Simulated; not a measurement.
Take Be in the hcp (Mg type) structure (space group P6_3/mmc, No. 194; a = 2.263 Å, c = 3.566 Å; relaxed with 0.1 eV smearing) as the base. Axes: x lies along a and z along c of the hexagonal cell.

Method: DFT with PBE, PAW potentials and a 420 eV plane-wave cutoff, no spin-orbit coupling.

Before the change:

- Band gap: zero
- Shortest interatomic distance: 2.211 Å

Perturbation: uniaxial strain ε_xx = +0.50 %, all other strain components held at zero, atoms relaxed at fixed cell.

### Question
What happens to the stress, energy relative to the base, band gap and shortest interatomic distance?

### Answer
The stress (xx, yy, zz, yz, xz, xy; compression positive) is (-1.6, -0.1, -0.1, 0.0, 0.0, 0.0) GPa; the energy hardly moves; the band gap is still zero; the shortest interatomic distance is nearly the same (2.211 Å against 2.212 Å).

Whether these cells are dynamically stable was not tested.
